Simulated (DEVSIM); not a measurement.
Device: TiN/SiO2/p-Si capacitor, at 250 K.

```
layer (left to right)  material  thickness (nm)  Na (cm⁻³)
---------------------  --------  --------------  ---------
1                          SiO2            19.0          -
2                            Si            4100       1e16
```

Metal gate on the left, work function 4.7 eV. Fixed charge at the semiconductor interface 3.1e10 cm⁻² (in units of +e); no interface traps.

The device is made up for the run: typed textbook-type constants, with dimensions and the other settings drawn at random. Values at 300 K; Nc and Nv go as T^1.5, mobilities as T to minus their exponent, the gap by Varshni's rule with the affinity fixed.

| parameter | SiO2 | Si |
|---|---|---|
| gap (eV) | 9 | 1.124 |
| affinity (eV) | 0.9 | 4.05 |
| permittivity | 3.9 | 11.7 |
| Nc (cm⁻³) | - | 2.86e19 |
| Nv (cm⁻³) | - | 3.1e19 |
| Varshni α (eV/K) | - | 0.000473 |
| Varshni β (K) | - | 636 |

Model (solved in DEVSIM): 1D Poisson equation in equilibrium, Boltzmann statistics, complete ionisation; no quantum confinement or tunnelling. Metal contacts follow the ideal Schottky-Mott rule: no Fermi-level pinning, no interface dipoles.

Q: Tabulate band edges, carrier densities and field at -1.6 V on the gate.

A: Energies count from the Fermi level of the right contact; mesh points crowd at the junctions.

```
x (μm)    Ec (eV)  Ev (eV)  n (cm⁻³)  p (cm⁻³)  field (V/cm)
--------  -------  -------  --------  --------  ------------
0.000       5.400   -3.600     < 1e2     < 1e2       -600000
0.001461    5.312   -3.688     < 1e2     < 1e2       -600000
0.004705    5.117   -3.884     < 1e2     < 1e2       -600000
0.01099     4.738   -4.262     < 1e2     < 1e2       -600000
0.01692     4.380   -4.620     < 1e2     < 1e2       -600000
0.01871     4.273   -4.727     < 1e2     < 1e2       -600000
0.02005     1.089   -0.047     < 1e2    2.7e18       -130000
0.02483     1.051   -0.085     < 1e2    4.5e17        -52000
0.03415     1.020   -0.116     < 1e2    1.1e17        -22000
0.05589     0.992   -0.144     < 1e2    2.9e16         -7500
0.1097      0.974   -0.163     < 1e2    1.2e16         -1300
0.3084      0.969   -0.167     < 1e2    1.0e16           ≈ 0
0.6956      0.969   -0.167     < 1e2    1.0e16           ≈ 0
1.599       0.969   -0.167     < 1e2    1.0e16           ≈ 0
3.270       0.969   -0.167     < 1e2    1.0e16           ≈ 0
3.768       0.969   -0.167     < 1e2    1.0e16           ≈ 0
3.969       0.969   -0.167     < 1e2    1.0e16           ≈ 0
4.058       0.969   -0.167     < 1e2    1.0e16           ≈ 0
4.100       0.969   -0.167     < 1e2    1.0e16           ≈ 0
4.112       0.969   -0.167     < 1e2    1.0e16           ≈ 0
4.117       0.969   -0.167     < 1e2    1.0e16           ≈ 0
4.119       0.969   -0.167     < 1e2    1.0e16           ≈ 0
```
